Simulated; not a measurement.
Consider In vacancy in InPd (Pm-3m), neutral cell. Level of theory: PBE, PAW (plane waves to 420 eV).

Settings: 36 host sites, the relaxed PBE lattice, a 2×2×3 k-point mesh shifted by half a step, smearing 0.10 eV, spin-restricted, no image-charge correction. Static, classical nuclei. Forms of the defect that were not tried may lie lower.

Barriers: single points on a 3×3×4 k-point mesh shifted by half a step at the bands' geometries (they differ from the bands' own by up to 0.07 eV, and are uncertain by about as much).

A. one In atom jumps into the vacancy from a nearby In site; the atom moves 3.00 Å along (-0.91, 0.00, 0.00) of the unit cell; the moving atom starts with neighbours 3 In at 3.31, In at 3.31; 4 Pd at 2.82, 4 Pd at 2.91 Å and ends with 4 In at 3.31; 4 Pd at 2.82, 4 Pd at 2.91 Å; the start lies 0.30 eV above the lowest site run; saddle order not checked, on a symmetry element.
B. one Pd neighbour of the other sublattice jumps into the vacancy and becomes an antisite; the atom moves 2.79 Å along (-0.49, -0.49, 0.47) of the unit cell; from a vacant In site with 8 nearest neighbours to a vacant Pd site with 8 nearest neighbours, Pd on the In site 2.86 Å away; the moving atom starts with neighbours In at 2.81, 2 In at 2.82, 2 In at 2.84, 2 In at 2.86; Pd at 3.18, 2 Pd at 3.28, 2 Pd at 3.36, Pd at 3.43 Å and ends with In at 2.95, 2 In at 3.00, 2 In at 3.18; 2 Pd at 2.95, 4 Pd at 2.97, Pd at 3.03 Å; the start lies 0.30 eV above the lowest site run; saddle order not checked, on a symmetry element.

A band can be held on a symmetry element, so unchecked saddle points there may be too high.

Problem. Order them by forward barrier (lowest first) at the level PBE, PAW.

Solution. B (0.36 eV), A (0.45 eV)
